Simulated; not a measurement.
Consider CaSe in the rock salt structure (space group Fm-3m, No. 225; a = 5.958 Å). Axes: x, y, z lie along the cube axes.

Calculations: DFT with PBE, PAW potentials and a 420 eV plane-wave cutoff, without spin-orbit coupling.

For the base:

The band gap is 2.08 eV and the electron mass is 1.4 mₑ along k, 0.29 mₑ across (at X).

The change: uniaxial strain ε_zz = +2.00 %, all other strain components held at zero; the atoms relax in the strained cell.

Estimate the effect on the stress, band gap and electron mass.

The stress (xx, yy, zz, yz, xz, xy; compression positive) amounts to (-0.38, -0.38, -1.84, 0.00, 0.00, 0.00) GPa; the band gap increases by 0.04 eV to 2.12 eV; the electron mass goes from 1.4 mₑ along k, 0.29 mₑ across (at X) to 1.4 mₑ along x, 0.29 mₑ along y, 0.31 mₑ along z (at X).

Effective masses come from finite differences of ±0.01 Å⁻¹. Along k means along the line from Γ to the band edge. Stability against distortions was not tested.
